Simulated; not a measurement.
Start of a relaxation of (GaP)4/(InP)5 zinc blende (111) superlattice on GaAs:

```yaml
crystal:
  lattice:
    - [4.06308, 0.00000, 0.00000]
    - [-2.03154, 3.51873, 0.00000]
    - [0.00000, 0.00000, 29.93672]
  atoms:
    - { symbol: Ga, position: [0.00000, 0.00000, 0.00000] }
    - { symbol: P, position: [0.00000, 0.00000, 0.07719] }
    - { symbol: Ga, position: [0.33333, 0.66667, 0.10292] }
    - { symbol: P, position: [0.33333, 0.66667, 0.18011] }
    - { symbol: Ga, position: [0.66667, 0.33333, 0.20585] }
    - { symbol: P, position: [0.66667, 0.33333, 0.28304] }
    - { symbol: Ga, position: [0.00000, 0.00000, 0.30877] }
    - { symbol: P, position: [0.00000, 0.00000, 0.38596] }
    - { symbol: In, position: [0.33333, 0.66667, 0.41538] }
    - { symbol: P, position: [0.33333, 0.66667, 0.50362] }
    - { symbol: In, position: [0.66667, 0.33333, 0.53304] }
    - { symbol: P, position: [0.66667, 0.33333, 0.62128] }
    - { symbol: In, position: [0.00000, 0.00000, 0.65070] }
    - { symbol: P, position: [0.00000, 0.00000, 0.73895] }
    - { symbol: In, position: [0.33333, 0.66667, 0.76836] }
    - { symbol: P, position: [0.33333, 0.66667, 0.85661] }
    - { symbol: In, position: [0.66667, 0.33333, 0.88602] }
    - { symbol: P, position: [0.66667, 0.33333, 0.97427] }
```

Computed with PBE (plane waves to 420 eV, PAW). No spin–orbit coupling. Its k-point mesh 9×9×1, Fermi–Dirac width 0.01 eV.

Held fixed: cell quantities a, b, angles; free forces relaxed under 0.02 eV/Å.

**Question.** What does it relax into, and how much energy is released?

**Answer.** The energy falls by 0.221 eV, and the end has space group P3m1, which the start had and the run cannot lower.

```yaml
crystal:
  lattice:
    - [4.06308, 0.00000, 0.00000]
    - [-2.03154, 3.51873, 0.00000]
    - [0.00000, 0.00000, 30.06828]
  atoms:
    - { symbol: Ga, position: [0.00000, 0.00000, 0.99663] }
    - { symbol: P, position: [0.00000, 0.00000, 0.07611] }
    - { symbol: Ga, position: [0.33333, 0.66667, 0.10063] }
    - { symbol: P, position: [0.33333, 0.66667, 0.18010] }
    - { symbol: Ga, position: [0.66667, 0.33333, 0.20464] }
    - { symbol: P, position: [0.66667, 0.33333, 0.28412] }
    - { symbol: Ga, position: [0.00000, 0.00000, 0.30861] }
    - { symbol: P, position: [0.00000, 0.00000, 0.38772] }
    - { symbol: In, position: [0.33333, 0.66667, 0.41905] }
    - { symbol: P, position: [0.33333, 0.66667, 0.50429] }
    - { symbol: In, position: [0.66667, 0.33333, 0.53583] }
    - { symbol: P, position: [0.66667, 0.33333, 0.62110] }
    - { symbol: In, position: [0.00000, 0.00000, 0.65266] }
    - { symbol: P, position: [0.00000, 0.00000, 0.73794] }
    - { symbol: In, position: [0.33333, 0.66667, 0.76948] }
    - { symbol: P, position: [0.33333, 0.66667, 0.85476] }
    - { symbol: In, position: [0.66667, 0.33333, 0.88633] }
    - { symbol: P, position: [0.66667, 0.33333, 0.97208] }
```
